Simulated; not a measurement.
Start of a relaxation of zinc blende BP, (001) cell, strained to SiC (held in plane at the lattice of SiC):

```yaml
crystal:
  lattice:
    - [3.09705, 0.00000, 0.00000]
    - [0.00000, 3.09705, 0.00000]
    - [0.00000, 0.00000, 4.66877]
  atoms:
    - { symbol: B, position: [0.00000, 0.00000, 0.00000] }
    - { symbol: P, position: [0.50000, 0.00000, 0.25000] }
    - { symbol: B, position: [0.50000, 0.50000, 0.50000] }
    - { symbol: P, position: [0.00000, 0.50000, 0.75000] }
```

These are PBE (plane waves to 420 eV, PAW) values and carry that method's errors. Spin–orbit coupling is left out. Its k-point mesh 10×10×7, Fermi–Dirac width 0.01 eV.

Held fixed: cell quantities a, b, angles; free forces relaxed under 0.01 eV/Å.

What does it relax into, and how much energy is released?

The energy falls by 0.006 eV, and the end has space group I-4m2, which the start had and the run cannot lower.

```yaml
crystal:
  lattice:
    - [3.09705, 0.00000, 0.00000]
    - [0.00000, 3.09705, 0.00000]
    - [0.00000, 0.00000, 4.62157]
  atoms:
    - { symbol: B, position: [0.00000, 0.00000, 0.00000] }
    - { symbol: P, position: [0.50000, 0.00000, 0.25000] }
    - { symbol: B, position: [0.50000, 0.50000, 0.50000] }
    - { symbol: P, position: [0.00000, 0.50000, 0.75000] }
```
